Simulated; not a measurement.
A periodic model of amorphous Fe₄₀B₁₀:

```
Fe4B
1.0
    8.17818    -0.16161    -0.27102
   -0.16161     7.79642     0.07435
   -0.27102     0.07435     8.11311
Fe B
40 10
Cartesian
  1.20887   6.82789   1.89979
  6.76029   0.25301   5.10152
  2.27262   2.43052   4.80858
  0.45003   1.77036   6.11577
  2.43868   4.71084   1.33831
  1.06832   0.42810   3.80995
  0.84644   6.70099   5.68336
  4.15047   4.74722   7.79902
  5.21303   5.07632   2.26684
  2.98776   6.19236   3.43411
  2.64234   2.84056   7.16788
  2.31974   0.97893   0.61386
  0.00887   1.39706   1.59933
  0.32872   4.20323   5.84819
  0.14539   5.42023   0.04949
  2.18342   6.64898   7.59031
  6.51757   1.63897   7.22062
  4.03854   2.84041   1.38583
  1.87633   2.61493   2.43660
  3.72092   3.84380   3.59634
  5.51092   1.95613   3.51352
  5.12371   7.32140   3.27312
  3.36599   7.74637   5.22161
  6.56754   3.27762   1.10450
  3.38092   0.89758   2.83845
  6.48393   4.13058   4.06852
  7.36252   6.25649   3.66754
  6.31341   4.10607   6.76548
  6.89042   6.94170   1.36170
  2.75542   4.95089   5.62101
  5.59179   1.04996   1.23705
  3.96017   6.87843   1.18835
  5.03123   5.68643   5.09201
  7.95552   2.32796   3.52345
  0.68690   3.03639   0.04098
  1.06975   4.73784   3.59973
  4.12956   0.77219   7.27760
  5.82671   6.77094   7.22389
  0.12509   0.09378   7.65804
  4.65370   2.74932   5.64178
  2.09157   0.71534   6.53262
  3.94064   6.46587   6.70093
  6.31022   5.19827   0.48311
  7.09661   5.84264   5.76093
  0.33438   3.76558   1.94070
  7.45078   5.00837   2.00796
  4.83041   2.71005   7.74433
  7.07439   0.50306   2.94122
  6.77074   2.47898   5.31517
  1.68221   4.66179   7.40614
```

The numbers are results of PBE, scalar-relativistic without spin-orbit coupling (plane waves to 420 eV, PAW), not measurements. Neutral PBE cell, which sets pressure, moment and energy: sampling: a 2×2×2 Γ-centred mesh; Fermi-Dirac width 0.1 eV; collinear spin, started from moments on atoms; no Hubbard U, moments started parallel, and no other order was tried. In the spin-polarised cell the level spacing at the Fermi energy can part levels of unlike spin.

Preparation: random packing, a CHGNet melt and quench, and a DFT relaxation. The hot cell started wider than the set density and was brought back towards it in steps. It is the lowest in DFT energy of 3 quenches. It is a model cell: composition and starting density were chosen by hand, and all elements were melted together. No dispersion term was used. Its density started from a set value of 7.27 and ended at 7.53 g/cm³. The quench (nominally 260 K/ps over its main leg) was far faster than any real one, so the model tends to hold more defects than a real film. Values belong to this one cell and scatter from quench to quench. Volume and shape were free in the relaxation.

Problem. Give the net moment of the cell, and say whether a gap opens at the Fermi energy.

Solution. 
Residual pressure of the relaxed cell on a 2×2×2 Γ-centred mesh: 0.15 GPa
Largest force and stress component on that mesh (the relaxation ran on one k-point at (1/4, 1/4, 1/4)): 0.20 eV/Å and 0.4 GPa
Level spacing at the Fermi energy on a 2×2×2 Γ-centred mesh (PBE): within the smearing (under twice its width), so no gap opens
Net moment: 82.04 μB (ferromagnetic: the iron moments all point the same way)

Cut-offs for bonds: Fe-Fe 3.18 Å, Fe-B 2.64 Å, B-B 2.08 Å.
